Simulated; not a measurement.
**GaN: strain along the normal**

GaN (zinc blende, F-43m, 11.763 Å³/atom at rest) under an equal strain ε in the (111) plane with the normal axis free, as in a coherent film. PBE in a plane-wave DFT program (PAW, default set), 420 eV, 12×12×12 Γ-centred mesh, Fermi-Dirac smearing 0.05 eV; ions are relaxed within the symmetry of each cell.

Here s stands for strain and y for normal strain.

| strain (%) | normal strain (%) |
|---|---|
| -1.25 | 0.53 |
| -0.83 | 0.35 |
| -0.42 | 0.18 |
| 0.00 | 0.00 |
| 0.42 | -0.17 |
| 0.83 | -0.34 |
| 1.25 | -0.50 |
| 2.50 | ? |

Task: Fit y against s with a straight line, and predict the withheld value at s = 2.50.

Result: Means: s 0, y 0.007. About the means, the sum of products is -2.0072 and the sum of squares of s is 4.8556; the slope is their ratio. Least squares gives y = 0.007 - 0.4134·s. Residuals (row less fit): 0.006, 0.000, -0.001, -0.007, -0.003, -0.004, 0.010; standard error 0.006 (degrees of freedom: 5). The slope, -0.41 ± 0.00, is the elastic response of the normal axis. At the withheld row, y = 0.007 - 0.4134 × 2.50 = -1.027%. The calculation gives -0.98%, 0.047% above the prediction (3.1 % of the range of y in the table). The row lies outside the fitted rows, so this is an extrapolation. From the scatter of the fitted rows alone, a prediction at this place has a standard error of 0.010%, so the miss is 4.7 times that.

One order more, fitted to all 13 runs of the series, follows each within 0.01, so the miss is the next term of a smooth law. GaN is here a metastable form; wurtzite is the usual one. Rows are the converged runs of the series near zero and its far end; series whose fitted rows scatter by over a few per cent of the range, as at a crossing or softening among them, aren't shown in this form. Most that stay on the fit to the last digits aren't either.
